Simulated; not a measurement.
Model: beta-cristobalite SiO2(100) with geminal silanols, 2x2 cell, lowest Si atoms H-capped and held; cell 10.3 x 10.3 Å; in-plane lattice constant set by hand; about 5 Å thick over the host's atoms, 20 atoms held. Computed with PBE-D3(BJ) (plane waves to 420 eV, PAW). Sampling: 1x1x1 k points. The slab states were run without spin polarisation. Results hold for this slab, coverage and mesh. All energies are electronic energies at 0 K, without vibrations. Each state was relaxed from one prepared geometry.

End state of this step: HCl opens a further Si-O bond of the cation that holds three Cl. Atoms near the product:

| atom | x (Å) | y (Å) | z (Å) |
|---|---|---|---|
| Si(3) | 3.786 | 6.377 | 8.959 |
| O(17) | 4.860 | 9.507 | 4.757 |
| O(18) | 4.881 | 4.342 | 4.755 |
| O(19) | 5.663 | 6.968 | 5.007 |
| O(36) | 1.508 | 10.378 | 6.668 |
| H(37) | 1.342 | 9.987 | 7.539 |
| O(40) | 2.173 | 4.896 | 5.878 |
| H(41) | 2.287 | 4.207 | 6.555 |
| O(42) | -0.188 | 5.592 | 7.079 |
| H(43) | 0.374 | 5.862 | 7.823 |
| O(44) | 4.156 | 11.082 | 6.806 |
| H(45) | 3.225 | 10.825 | 6.624 |
| O(48) | 6.948 | 7.726 | 7.271 |
| H(49) | 6.530 | 7.307 | 6.476 |
| Cl(a0) | 4.842 | 7.228 | 10.465 |
| Cl(c0) | 2.006 | 5.668 | 9.721 |
| H(c1) | 5.427 | 6.023 | 4.830 |
| Cl(d0) | 4.805 | 4.808 | 8.170 |
| H(d1) | 3.945 | 4.469 | 5.019 |
| Cl(e0) | 3.339 | 7.757 | 7.538 |
| H(e1) | 7.845 | 7.354 | 7.311 |

### Question
What energy does it take to move SiCl4 into the gas, one a cell, with the surface relaxed behind it, and what are its closest contacts before it leaves?

### Answer
0.47 eV. Its closest contacts to the rest of the cell: Cl(c0)...H(43) 2.51 Å, Cl(e0)...H(37) 2.99 Å, Cl(d0)...H(41) 3.05 Å.

The cristobalite slab is an idealised model of a hydroxylated silica surface, not a relaxed bulk phase.
